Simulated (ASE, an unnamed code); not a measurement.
One thermal frame of SrCl2 (fluorite type), cell Sr32Cl64, with the crystal as the starting point [in the CHGNet run: it stayed crystalline; mean temperature 300 K (target 300 K); density 2.93 g/cm³, volume +6 % from the start crystal's], 300 K, computed in the unnamed code (plane waves, PAW) at several levels on the same positions and k-sampling (Γ only); no spin polarisation or spin-orbit coupling.

The frame comes from MD with CHGNet (ASE). The base level is PBE (cutoff 420 eV), whose static pressure on this k-sampling is 0.1 GPa. On the run's last frame a denser k-mesh moved the forces by 0.003 eV/Å rms, the static pressure by -0.05 GPa and the free energy by -3 meV/atom, which is about how far such values are converged. CHGNet's forces on these frames are only 0.83 times the DFT ones, so the atoms are displaced more than DFT's own dynamics would at this temperature. That check is the base level's. Differences between levels on one k-sampling err less than the absolute values. Cutoffs of the other levels: 500 eV for r2SCAN, the files' default (420 eV for most) otherwise. Volume per atom 29.90 Å³.

```csv
level,static pressure less the base's (GPa),rms force change from the base (eV/Å),gap at the supercell's Γ (eV),cost
PBE,0,0,4.78,(base)
r2SCAN,___,0.02,___,around 3 core-minutes (rough)
PBEsol,___,___,___,very roughly 70 core-seconds
LDA,___,___,___,very roughly 60 core-seconds
```

Problem. Complete the blanks.

Solution. 
- r2SCAN, static pressure less the base's (GPa): -0.7
- r2SCAN, gap at the supercell's Γ (eV): 5.38
- PBEsol, static pressure less the base's (GPa): -1.8
- PBEsol, rms force change from the base (eV/Å): 0.03
- PBEsol, gap at the supercell's Γ (eV): 4.61
- LDA, static pressure less the base's (GPa): -3.4
- LDA, rms force change from the base (eV/Å): 0.04
- LDA, gap at the supercell's Γ (eV): 4.35

The unnamed code is an electronic-structure program.
